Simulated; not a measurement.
```xyz
16
Lattice="0.0000 5.8050 5.8050 5.8139 -0.0022 5.8072 5.8139 5.8072 -0.0022" Properties=species:S:1:pos:R:3 pbc="T T T"
Mg    -0.0078     0.0000     0.0000
Cd     2.9075     2.9156     0.0109
Mg     2.9065     0.0087     2.9134
Mg     5.8060     2.9025     2.9025
Cd     0.0099     2.9025     2.9025
Mg     2.9065     5.7964     2.8917
Cd     2.9075     2.8894     5.7941
Cd     5.8237     5.8050     5.8050
S      1.4538     1.3754     1.4509
S      4.3978     4.3909     1.4862
S      4.3978     1.4141     4.3188
S      7.2676     4.3534     4.2779
S      1.4538     4.4297     4.3542
S      4.3202     7.2183     4.3136
S      4.3202     4.3918     7.2965
S      7.2676     7.2567     7.3322
```

The mixing enthalpy is taken against the end members in the zinc blende type (which need not be the stable form of MgS and CdS), relaxed in the same cell and mesh.

Values marked by level come from PBE (plane waves to 420 eV, PAW); HSE06 (plane waves to 420 eV, PAW). Geometries and values that name no level are of the first. Scalar-relativistic, without spin–orbit coupling; PBE gaps are too small against experiment. Its k-point mesh 4×4×4, Fermi–Dirac width 0.01 eV. HSE06 ran on meshes of its own (3×3×3); its edges and gaps are taken over the mesh and over extra points off it, mostly where PBE has its edges.

Question: Give the composition and order of this alloy cell, and its volume, bond lengths, mixing enthalpy and gap.

Answer: A 16-atom cell of (Mg,Cd)S started in the zinc blende structure, site fractions Mg 0.500, Cd 0.500, short-range order -0.17 among the nearest mixed sites of the first mixed sublattice (0 is random, a negative value favours unlike neighbours), space group Ima2 at the end, an ordered arrangement that its symmetry holds.
- volume per atom: 24.51 Å³
- Mg–S bonds (within 1.22 times the sum of covalent radii): 2.478 Å on average, from 2.458 to 2.491 (16)
- Cd–S bonds (within 1.22 times the sum of covalent radii): 2.555 Å on average, from 2.546 to 2.564 (16)
- mixing enthalpy per site of the mixed sublattice: 5 meV
- departure of the mean lattice parameter from Vegard's line: under 0.15 %, inside the noise of the relaxations
- PBE gap over the mesh and listed points off it: 1.97 eV
- HSE06 gap (3×3×3 mesh): 2.99 eV
- gap bowing from this cell (HSE06): 1.0 eV
